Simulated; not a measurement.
Start of a relaxation of (BeTe)6/(ZnSe)6 zinc blende (001) superlattice on BeTe -3.0%:

```yaml
crystal:
  lattice:
    - [3.88499, 0.00000, 0.00000]
    - [0.00000, 3.88499, 0.00000]
    - [0.00000, 0.00000, 35.10089]
  atoms:
    - { symbol: Be, position: [0.00000, 0.00000, 0.00000] }
    - { symbol: Te, position: [0.50000, 0.00000, 0.04118] }
    - { symbol: Be, position: [0.50000, 0.50000, 0.08236] }
    - { symbol: Te, position: [0.00000, 0.50000, 0.12355] }
    - { symbol: Be, position: [0.00000, 0.00000, 0.16473] }
    - { symbol: Te, position: [0.50000, 0.00000, 0.20591] }
    - { symbol: Be, position: [0.50000, 0.50000, 0.24709] }
    - { symbol: Te, position: [0.00000, 0.50000, 0.28827] }
    - { symbol: Be, position: [0.00000, 0.00000, 0.32946] }
    - { symbol: Te, position: [0.50000, 0.00000, 0.37064] }
    - { symbol: Be, position: [0.50000, 0.50000, 0.41182] }
    - { symbol: Te, position: [0.00000, 0.50000, 0.45300] }
    - { symbol: Zn, position: [0.00000, 0.00000, 0.49467] }
    - { symbol: Se, position: [0.50000, 0.00000, 0.53682] }
    - { symbol: Zn, position: [0.50000, 0.50000, 0.57897] }
    - { symbol: Se, position: [0.00000, 0.50000, 0.62112] }
    - { symbol: Zn, position: [0.00000, 0.00000, 0.66327] }
    - { symbol: Se, position: [0.50000, 0.00000, 0.70543] }
    - { symbol: Zn, position: [0.50000, 0.50000, 0.74758] }
    - { symbol: Se, position: [0.00000, 0.50000, 0.78973] }
    - { symbol: Zn, position: [0.00000, 0.00000, 0.83188] }
    - { symbol: Se, position: [0.50000, 0.00000, 0.87403] }
    - { symbol: Zn, position: [0.50000, 0.50000, 0.91618] }
    - { symbol: Se, position: [0.00000, 0.50000, 0.95833] }
```

Calculation: PBE (plane waves to 420 eV, PAW). No spin–orbit coupling. Its k-point mesh 6×6×1, Fermi–Dirac width 0.01 eV.

Held fixed: cell quantities a, b, angles; free forces relaxed under 0.02 eV/Å.

Problem. What does it relax into, and how much energy is released?

Solution. The energy falls by 0.402 eV, and the end has space group Pmm2, which the start had and the run cannot lower.

```yaml
crystal:
  lattice:
    - [3.88499, 0.00000, 0.00000]
    - [0.00000, 3.88499, 0.00000]
    - [0.00000, 0.00000, 35.36022]
  atoms:
    - { symbol: Be, position: [0.00000, 0.00000, 0.99779] }
    - { symbol: Te, position: [0.50000, 0.00000, 0.03899] }
    - { symbol: Be, position: [0.50000, 0.50000, 0.07981] }
    - { symbol: Te, position: [0.00000, 0.50000, 0.12075] }
    - { symbol: Be, position: [0.00000, 0.00000, 0.16167] }
    - { symbol: Te, position: [0.50000, 0.00000, 0.20259] }
    - { symbol: Be, position: [0.50000, 0.50000, 0.24350] }
    - { symbol: Te, position: [0.00000, 0.50000, 0.28442] }
    - { symbol: Be, position: [0.00000, 0.00000, 0.32532] }
    - { symbol: Te, position: [0.50000, 0.00000, 0.36623] }
    - { symbol: Be, position: [0.50000, 0.50000, 0.40726] }
    - { symbol: Te, position: [0.00000, 0.50000, 0.44758] }
    - { symbol: Zn, position: [0.00000, 0.00000, 0.49665] }
    - { symbol: Se, position: [0.50000, 0.00000, 0.53897] }
    - { symbol: Zn, position: [0.50000, 0.50000, 0.58151] }
    - { symbol: Se, position: [0.00000, 0.50000, 0.62396] }
    - { symbol: Zn, position: [0.00000, 0.00000, 0.66641] }
    - { symbol: Se, position: [0.50000, 0.00000, 0.70885] }
    - { symbol: Zn, position: [0.50000, 0.50000, 0.75126] }
    - { symbol: Se, position: [0.00000, 0.50000, 0.79367] }
    - { symbol: Zn, position: [0.00000, 0.00000, 0.83606] }
    - { symbol: Se, position: [0.50000, 0.00000, 0.87845] }
    - { symbol: Zn, position: [0.50000, 0.50000, 0.92074] }
    - { symbol: Se, position: [0.00000, 0.50000, 0.96358] }
```
